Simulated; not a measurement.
SrVHO$_{2}$ (space group P4/mmm, No. 123; run as a ferromagnet; the known oxyhydride SrVO$_{2}$H)

```yaml
crystal:
  lattice:
    - [3.93580, 0.00000, 0.00000]
    - [0.00000, 3.93580, 0.00000]
    - [0.00000, 0.00000, 3.71895]
  atoms:
    - { symbol: Sr, position: [0.50000, 0.50000, 0.50000] }
    - { symbol: V, position: [0.00000, 0.00000, 0.00000] }
    - { symbol: O, position: [0.50000, 0.00000, 0.00000] }
    - { symbol: O, position: [0.00000, 0.50000, 0.00000] }
    - { symbol: H, position: [0.00000, 0.00000, 0.50000] }
```

Calculations: PBE/PAW, no SOC. Γ-centred 12×12×13 mesh, Fermi–Dirac width 0.05 eV.

* **Volume per atom**: 11.52 Å³
* **Density**: 4.95 g/cm³
* **Band gap**: zero
* **Magnetic state**: ferromagnetic
* **Total energy**: -1522.445 eV/atom (σ→0; compares only within this code and set-up)

The real material is antiferromagnetic. This cell has only one V atom and can't hold that order, so the zero gap belongs to the ferromagnetic state. No phonon test of stability was made. No Hubbard U is applied, and correlation can decide whether such a compound is a metal.
